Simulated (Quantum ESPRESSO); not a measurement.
## σxx against uniaxial strain in fcc Rh (space group 225): C11 (Quantum ESPRESSO, PBE)

```xyz
1
Lattice="0.0000 1.9165 1.9165 1.8878 0.0000 1.9165 1.8878 1.9165 0.0000" Properties=species:S:1:pos:R:3 pbc="T T T"
Rh     0.0000     0.0000     0.0000
```

Level of theory: PBE, GBRV 1.5 ultrasoft (PBE) pseudopotentials (plane waves; Quantum ESPRESSO). Settings: ecutwfc = 52 Ry; ecutrho = 416 Ry; occupations = smearing; smearing = fermi-dirac; degauss = 0.0036749 Ry; potentials = {Rh: rh_pbe_v1.4.uspp.F.UPF}; K_POINTS = automatic 38 38 38 0 0 0; conv_thr = 1e-10 Ry; mixing_beta = 0.3. The cell above is the first row's. The rows stretch one cube axis (x) by the strain ε and hold the other two. Stress is positive in tension. In all rows the k mesh is held.

| ε (%) | σxx (GPa) |
|---|---|
| -1.5 | -6.39 |
| -1.0 | -4.16 |
| -0.5 | -2.00 |
| 0.0 | 0.09 |
| 0.5 | 2.12 |
| 1.0 | 4.07 |
| 1.5 | 5.97 |
| 2.0 | ? |

Taking a parabola for σxx over the 7 complete rows: Least squares gives σxx = 0.091 + 4.1186·ε - 0.1343·ε². Residuals (row less fit): -0.001, 0.002, 0.002, -0.001, 0.003, -0.005, 0.003; standard error 0.004 (degrees of freedom: 4). The slope at ε = 0, 4.1186 GPa per cent, gives C11 ≈ 100 × 4.1186 = 412 GPa, for the static lattice.

### Question
What does the fit predict for σxx at ε = 2.0, and how far is the calculated value from it?

### Answer
σxx = 0.091 + 4.1186 × 2.0 - 0.1343 × 2.0² = 7.791 GPa. The calculation gives 7.80 GPa, 0.009 GPa above the prediction (0.1 % of the range of σxx in the table). The row lies outside the fitted rows, so this is an extrapolation. From the scatter of the fitted rows alone, a prediction at this place has a standard error of 0.007 GPa, so the miss is 1.3 times that.

Carrying the step between the two nearest rows on in a straight line would have given 7.87, off by 0.07; series whose last step already gives the withheld value aren't shown. The reference cell has the volume at which an earlier scan in this program and functional put its minimum by a fit. The unstrained cell stands at a pressure of -0.09 GPa, and the constants belong to that pressure. Spin polarisation is off. Without a gap such slopes are sensitive to mesh and smearing. Cutoffs and mesh are single choices, not tested for convergence of this quantity. Series with a scatter that would blur these digits, or in which a gap closes, are not shown. Strain series were run only where this level's volume lies within 10 % of a first guess from the measured size.
